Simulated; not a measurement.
## HfSiO4, element substitutions

Take HfSiO4 (space group I4_1/amd, No. 141; a = 6.582 Å, c = 5.972 Å) as the base.

Each row replaces one element on all its sites; cell and atoms are relaxed.

Calculations: plane-wave PAW DFT at the r2SCAN level (unnamed code 500 eV), no SOC.

Notes on the quantities. band gap: an upper bound: an edge found on the path is not a true extremum; the base alone.

| change | band gap | volume per atom | c/a ratio |
|---|---|---|---|
| base | 6.01 eV | 10.78 Å³ | 0.907 |
| Si → Re | zero | [?] | [?] |
| Hf → Zr | 5.25 eV | 10.95 Å³ | 0.904 |
| O → F | zero | 14.56 Å³ | 1.292 |

### Question
Complete the table.

### Answer

- Si → Re, volume per atom: 12.25 Å³
- Si → Re, c/a ratio: 1.022

With Hf present, leaving out spin-orbit coupling can change the band edges. Stability against distortions was not tested. As relaxed here, HfReO4 and HfSiF4 are hypothetical phases, not in the database extracts checked. No Hubbard U is applied, and correlation can decide whether such a compound is a metal. All final runs are without spin polarisation. HfSiF4 changed shape or symmetry markedly on relaxing and may have left the parent's structure type. HfSiF4 has a high density of states at the Fermi level and may be magnetic at this level. A zero or small gap of HfSiF4 can be the functional's error rather than a property of the material.
